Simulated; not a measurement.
## A computed series for BaTiO3: point defects

Take a 15-atom supercell of BaTiO3 (space group P4mm, No. 99; a = 3.955 Å, c = 4.044 Å) at its relaxed geometry as the base.

One neutral defect a cell, atoms relaxed at fixed cell.

All numbers come from plane-wave PAW DFT at the PBEsol level (unnamed code 420 eV), scalar-relativistic without spin-orbit coupling.

```json
[
 {"variant": "perfect supercell", "pressure": "0.0 GPa", "largest displacement of a host atom from its site in the perfect cell": "–"},
 {"variant": "Ba on a O site (antisite), symmetric start", "pressure": "22.6 GPa", "largest displacement of a host atom from its site in the perfect cell": "0.56 Å"},
 {"variant": "O interstitial (started 1.75 Å from the nearest host atom)", "pressure": "10.6 GPa", "largest displacement of a host atom from its site in the perfect cell": "0.34 Å"},
 {"variant": "Ti vacancy, symmetric start", "pressure": "5.4 GPa", "largest displacement of a host atom from its site in the perfect cell": "0.25 Å"}
]
```

Other magnetic orders, which the real material may have, were not ruled out. In so small a cell the defect repeats every few ångströms: this is an ordered compound, not a dilute defect. A case with no gap was solved on a k-mesh chosen for an insulator, which is coarse for it. Defects with a symmetric start kept the site's symmetry and may sit on a saddle; the others started slightly shaken. Starting moments died away, wholly or in part, for Ba on a O site (antisite) and O interstitial (started 1.75 Å from the nearest host atom); another magnetic solution may exist. No Hubbard U is applied, and correlation can decide whether such a compound is a metal. Spin-polarised in the final run: Ba on a O site (antisite), O interstitial (started 1.75 Å from the nearest host atom) and Ti vacancy; the other runs are not.
